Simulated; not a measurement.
Base system: BN in the wurtzite structure (space group P6_3mc, No. 186; a = 2.541 Å, c = 4.203 Å).

Structures relaxed with Kohn–Sham DFT with the PBEsol functional, run with PAW and 420 eV plane waves, spin-orbit coupling left out.

Base:

Simulated powder pattern, Cu Kα1, λ = 1.54056 Å (kinematic, ideal powder, no thermal factors, no anomalous dispersion; the 8 strongest lines at most, above 2 %, up to 2θ = 90°):

| 2θ (°) | I/Imax (%) | hkl |
|---|---|---|
| 40.98 | 100 | (100) |
| 43.00 | 59 | (002) |
| 46.55 | 75 | (101) |
| 60.90 | 23 | (102) |
| 74.64 | 42 | (110) |
| 81.35 | 42 | (103) |
| 88.87 | 6.6 | (200) |

Perturbation: every lattice vector is stretched by 2.40 %, atoms relaxed at fixed cell.

Question: Where do the lines fall after the change?

Answer: 
Simulated powder pattern, Cu Kα1, λ = 1.54056 Å (kinematic, ideal powder, no thermal factors, no anomalous dispersion; the 8 strongest lines at most, above 2 %, up to 2θ = 90°):

```csv
2θ (°),I/Imax (%),hkl
39.98,100,(100)
41.95,59,(002)
45.39,75,(101)
59.33,23,(102)
72.61,42,(110)
79.06,41,(103)
86.26,6.4,(200)
87.55,25,(112)
```

The indices refer to the base's conventional cell; one index is shown for lines that coincide.

The cells carry an imposed strain or load. Stability against distortions was not tested.
